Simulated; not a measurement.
Base system: RuP₂ (space group Pnnm, No. 58).

```yaml
crystal:
  lattice:
    - [5.10265, 0.00000, 0.00000]
    - [0.00000, 5.86860, 0.00000]
    - [0.00000, 0.00000, 2.86199]
  atoms:
    - { symbol: P, position: [0.33753, 0.87183, 0.50000] }
    - { symbol: P, position: [0.66247, 0.12817, 0.50000] }
    - { symbol: P, position: [0.83753, 0.62817, 0.00000] }
    - { symbol: P, position: [0.16247, 0.37183, 0.00000] }
    - { symbol: Ru, position: [0.50000, 0.50000, 0.50000] }
    - { symbol: Ru, position: [0.00000, 0.00000, 0.00000] }
```

Levels (PAW): PBEsol (420 eV, no spin-orbit coupling); HSE06 (420 eV, no spin-orbit coupling).

Its gap is 0.47 eV with PBEsol and 1.06 eV with HSE06.

Modification: every lattice vector is shortened by 3.25 %; the atoms relax in the strained cell.

With PBEsol the gap becomes 0.32 eV.

### Question
If the HSE06 correction stayed the same, what would the HSE06 gap be, and what does the HSE06 run give?

### Answer
A rigid correction of +0.59 eV gives 0.91 eV. The HSE06 run gives 0.93 eV, so the two effects roughly add.

Single points use the geometry relaxed with PBEsol. HSE06 was sampled on its mesh, a few special points and the semilocal edge points, so its gap is an upper bound. No phonon test of stability was made.
